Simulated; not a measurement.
The starting structures come from a database of crystals and need not be the phases stable at ambient conditions.

Data:

```
Cd2SSe
1.0
    4.29765     0.00000     0.00000
   -2.14883     3.72187     0.00000
    0.00000     0.00000     7.00787
Cd Se S
2 1 1
Direct
  0.00000   0.00000   0.49023
  0.33333   0.66667   0.00964
  0.33333   0.66667   0.62575
  0.00000   0.00000   0.12238
```

Space group of this cell: P3m1. The cell is taken as given; by r2SCAN its mean pressure is -1.7 GPa.

Level of theory: r2SCAN (plane waves, PAW).

The current runs along the normal of the first two printed vectors; no spin-orbit coupling. Scaled by the factor s: the length along the current (ions clamped). The meshes follow the cell: 12×12×6 and 12×12 across at s = 0.97, 12×12×4 and 12×12 across at s = 1.00, 12×12×4 and 12×12 across at s = 1.03.

| s | mean pressure (GPa) | band gap (eV) |
|---|---|---|
| 0.97 | -0.1 | ? |
| 1.00 | -1.7 | 1.15 |
| 1.03 | -3.0 | 1.03 |

Take the slope of the band gap against ln s from the two given rows, extrapolate to s = 0.97, and say what the run there gives.

Slope = (1.03 − 1.15) / ln 1.03 = -4.06 eV. The line gives 1.15 + (-4.06) × ln 0.97 = 1.27 eV. The run gives 1.28 eV, which agrees with the line within the rounding of the gaps.
